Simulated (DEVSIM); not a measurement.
Device: TiN/Al2O3/n-Ge capacitor, at 300 K.

```csv
layer (left to right),material,thickness (nm),Nd (cm⁻³)
1,Al2O3,20.0,-
2,Ge,520,1.3e18
```

Metal gate on the left, work function 4.7 eV. Fixed charge at the semiconductor interface -8.7e10 cm⁻² (in units of +e); no interface traps.

Constants are typed, rounded textbook-type inputs, not results; the design itself was drawn at random and stands for no fabricated device. Values at 300 K.

| parameter | Al2O3 | Ge |
|---|---|---|
| gap (eV) | 6.8 | 0.664 |
| affinity (eV) | 1.35 | 4 |
| permittivity | 9 | 16 |
| Nc (cm⁻³) | - | 1.04e19 |
| Nv (cm⁻³) | - | 6e18 |

DEVSIM, 1D Poisson equation in equilibrium, Boltzmann statistics, complete ionisation; no quantum confinement or tunnelling. Metal contacts follow the ideal Schottky-Mott rule: no Fermi-level pinning, no interface dipoles.

Tabulate band edges, carrier densities and field at -0.4 V on the gate.

Energies count from the Fermi level of the right contact; mesh points crowd at the junctions.

```
x (μm)    Ec (eV)  Ev (eV)  n (cm⁻³)  p (cm⁻³)  field (V/cm)
--------  -------  -------  --------  --------  ------------
0.000       3.750   -3.050     < 1e2     < 1e2       -410000
0.001079    3.706   -3.094     < 1e2     < 1e2       -410000
0.003172    3.619   -3.180     < 1e2     < 1e2       -410000
0.006846    3.468   -3.332     < 1e2     < 1e2       -410000
0.01430     3.161   -3.639     < 1e2     < 1e2       -410000
0.01746     3.031   -3.769     < 1e2     < 1e2       -410000
0.01920     2.960   -3.840     < 1e2     < 1e2       -410000
0.02052     0.265   -0.399    3.7e14    1.2e12       -230000
0.02227     0.226   -0.438    1.6e15    2.7e11       -210000
0.02557     0.166   -0.498    1.7e16    2.5e10       -160000
0.03207     0.091   -0.573    3.0e17     1.4e9        -73000
0.05175     0.054   -0.610    1.3e18     3.4e8         -1100
0.08349     0.054   -0.610    1.3e18     3.4e8           ≈ 0
0.1502      0.054   -0.610    1.3e18     3.4e8           ≈ 0
0.3279      0.054   -0.610    1.3e18     3.4e8           ≈ 0
0.4326      0.054   -0.610    1.3e18     3.4e8           ≈ 0
0.4859      0.054   -0.610    1.3e18     3.4e8           ≈ 0
0.5130      0.054   -0.610    1.3e18     3.4e8           ≈ 0
0.5298      0.054   -0.610    1.3e18     3.4e8           ≈ 0
0.5356      0.054   -0.610    1.3e18     3.4e8           ≈ 0
0.5383      0.054   -0.610    1.3e18     3.4e8           ≈ 0
0.5400      0.054   -0.610    1.3e18     3.4e8           ≈ 0
```
